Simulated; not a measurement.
**Point defects in HgS**

Take a 12-atom supercell of HgS (space group P3_221, No. 154; a = 4.465 Å, c = 9.758 Å; made of chains) at its relaxed geometry as the base.

One neutral defect a cell, atoms relaxed at fixed cell.

Method: Kohn–Sham DFT with the PBE functional, run with PAW and 420 eV plane waves, scalar-relativistic without spin-orbit coupling.

| change | pressure | largest displacement of a host atom from its site in the perfect cell |
|---|---|---|
| perfect supercell | 0.0 GPa | – |
| Hg vacancy, unshaken start | -0.5 GPa | 0.55 Å |
| Li interstitial (started 2.38 Å from the nearest host atom) | ___ | 0.97 Å |
| Tl on a Hg site | -0.2 GPa | ___ |

Q: What belongs in the blanks?

A: 
- Li interstitial (started 2.38 Å from the nearest host atom), pressure: 0.5 GPa
- Tl on a Hg site, largest displacement of a host atom from its site in the perfect cell: 0.42 Å

The cell with the Hg vacancy ended with a moment of 2 μB; other spin states were not ruled out. In so small a cell the defect repeats every few ångströms: this is an ordered compound, not a dilute defect. A case with no gap was solved on a k-mesh chosen for an insulator, which is coarse for it. The Hg vacancy started from the unshaken sites of the perfect cell and relaxed with no symmetry held (space group P1); the others started slightly shaken. Seeded moments were not kept for Li interstitial (started 2.38 Å from the nearest host atom) and Tl on a Hg site. No dispersion term is included, though the crystal is made of layers, chains or molecules, so its spacings can come out too wide.
